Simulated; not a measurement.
Start of a relaxation of bismuthene on bismuthene on bismuthene (facing Bi atop Bi, which symmetry holds and which is mostly a maximum against sliding; bismuthene a predicted or substrate-bound sheet, here free):

```yaml
crystal:
  lattice:
    - [4.27875, 0.00000, 0.00000]
    - [-2.13938, 3.70551, 0.00000]
    - [0.00000, 0.00000, 29.92000]
  atoms:
    - { symbol: Bi, position: [0.33333, 0.66667, 0.30080] }
    - { symbol: Bi, position: [0.66667, 0.33333, 0.35896] }
    - { symbol: Bi, position: [0.66667, 0.33333, 0.47092] }
    - { symbol: Bi, position: [0.33333, 0.66667, 0.52908] }
    - { symbol: Bi, position: [0.33333, 0.66667, 0.64104] }
    - { symbol: Bi, position: [0.66667, 0.33333, 0.69920] }
```

Level of theory: PBE+D3(BJ) (plane waves to 420 eV, PAW). No spin–orbit coupling. Its k-point mesh 9×9×1, Fermi–Dirac width 0.01 eV. A dipole correction is on.

Held fixed: the whole cell; free forces relaxed under 0.012 eV/Å.

**Question.** What does it relax into, and how much energy is released?

**Answer.** The energy falls by 0.099 eV, and the end has space group P-3m1, which the start had and the run cannot lower; the largest move of an atom within the cell is 0.443 Å (Bi6).

```yaml
crystal:
  lattice:
    - [4.27875, 0.00000, 0.00000]
    - [-2.13938, 3.70551, 0.00000]
    - [0.00000, 0.00000, 29.92000]
  atoms:
    - { symbol: Bi, position: [0.33333, 0.66667, 0.28598] }
    - { symbol: Bi, position: [0.66667, 0.33333, 0.34436] }
    - { symbol: Bi, position: [0.66667, 0.33333, 0.47081] }
    - { symbol: Bi, position: [0.33333, 0.66667, 0.52919] }
    - { symbol: Bi, position: [0.33333, 0.66667, 0.65564] }
    - { symbol: Bi, position: [0.66667, 0.33333, 0.71402] }
```
